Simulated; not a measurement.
Starting structure for a constructed model of the (100) surface of silicon, top plane replaced by B dimers, 2x1 (bottom of the slab: monofluoride dimers).

```yaml
crystal:
  lattice:
    - [7.73575, 0.00000, 0.00000]
    - [0.00000, 3.86787, 0.00000]
    - [0.00000, 0.00000, 27.00000]
  atoms:
    - { symbol: Si, position: [0.34358, 0.00000, 0.36116] }
    - { symbol: Si, position: [0.65642, 0.00000, 0.36116] }
    - { symbol: Si, position: [0.25000, 0.50000, 0.41181] }
    - { symbol: Si, position: [0.75000, 0.50000, 0.41181] }
    - { symbol: Si, position: [0.00000, 0.50000, 0.46246] }
    - { symbol: Si, position: [0.50000, 0.50000, 0.46246] }
    - { symbol: Si, position: [0.00000, 0.00000, 0.51311] }
    - { symbol: Si, position: [0.50000, 0.00000, 0.51311] }
    - { symbol: Si, position: [0.25000, 0.00000, 0.56376] }
    - { symbol: Si, position: [0.75000, 0.00000, 0.56376] }
    - { symbol: Si, position: [0.25000, 0.50000, 0.61441] }
    - { symbol: Si, position: [0.75000, 0.50000, 0.61441] }
    - { symbol: Si, position: [0.00000, 0.50000, 0.66505] }
    - { symbol: Si, position: [0.50000, 0.50000, 0.66505] }
    - { symbol: B, position: [0.13707, 0.00000, 0.69756] }
    - { symbol: B, position: [0.36293, 0.00000, 0.67311] }
    - { symbol: F, position: [0.27184, 0.00000, 0.30244] }
    - { symbol: F, position: [0.72816, 0.00000, 0.30244] }
```

Level of theory: PBE (plane waves to 420 eV, PAW).

Model: 18-atom slab, 10.7 Å thick at the start with caps and adatoms (thin: gaps and levels are the slab's own), 4x7x1 mesh, Fermi-Dirac 0.025 eV, dipole correction, 4 atoms held, the rest relaxed; held to the start's symmetry, so lower structures may exist; no spin (no spin-polarised run to compare, though such a face may carry moments), no spin-orbit, no U. Held atoms (counted from 1): 3, 4, 5, 6.

**Question.** Which atoms move most when this structure relaxes, how far, and what energy is gained?

**Answer.** the energy falls by 1.73 eV. It is one candidate, not shown to be the stable structure of the face. Moves over a fifth of the largest (Å, atoms counted from 1):

| atom | Δx | Δy | Δz |
|---|---|---|---|
| B15 | 0.00 | 0.00 | -0.53 |
| F17 | 0.02 | 0.00 | 0.24 |
| F18 | -0.04 | 0.00 | 0.22 |
| Si12 | 0.01 | 0.00 | 0.20 |
| Si1 | -0.02 | 0.00 | 0.19 |
| Si11 | -0.01 | 0.00 | -0.19 |
| Si2 | 0.03 | 0.00 | 0.18 |
| Si13 | 0.16 | 0.00 | 0.06 |
| Si14 | -0.16 | 0.00 | 0.04 |
| Si9 | 0.00 | 0.00 | -0.16 |
| Si10 | 0.00 | 0.00 | 0.15 |
| B16 | 0.00 | 0.00 | 0.12 |

Path of the relaxation:

| step | E − E_final (eV) | largest force component (eV/Å) |
|---|---|---|
| 1 | 1.733 | 3.246 |
| 2 | 0.732 | 1.956 |
| 3 | 0.135 | 0.949 |
| 4 | 0.010 | 0.222 |
| 5 | 0.001 | 0.041 |
| 6 | 0.000 | 0.021 |
| 7 | 0.000 | 0.002 |
